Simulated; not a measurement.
## Effect of W → Te on WSi2

Start from WSi$_{2}$ (space group I4/mmm, No. 139; a = 3.203 Å, c = 7.816 Å).

The change: every W is replaced by Te; the structure is relaxed again.

All numbers come from plane-wave PAW DFT at the PBEsol level (unnamed code 420 eV), no spin-orbit coupling. Γ-centred 19×19×19 mesh, Fermi–Dirac width 0.05 eV, for the changed cell.

- Volume per atom = 22.34 Å³ (base 13.36 Å³)
- Lattice parameter a = 3.371 Å (base 3.203 Å)
- c/a ratio = 3.498 (base 2.440)
- Space group = I4/mmm (No. 139) (base I4/mmm (No. 139))
- Band gap = zero (base zero)

The relaxation kept the symmetry of the starting cell, so the unchanged space group is imposed, not found; whether these cells are dynamically stable was not tested. As relaxed here, Si2Te is a hypothetical phase, not in the database extracts checked. All final runs are without spin polarisation. Si2Te changed shape markedly on relaxing, stretching along c, and may have left the parent's structure type.
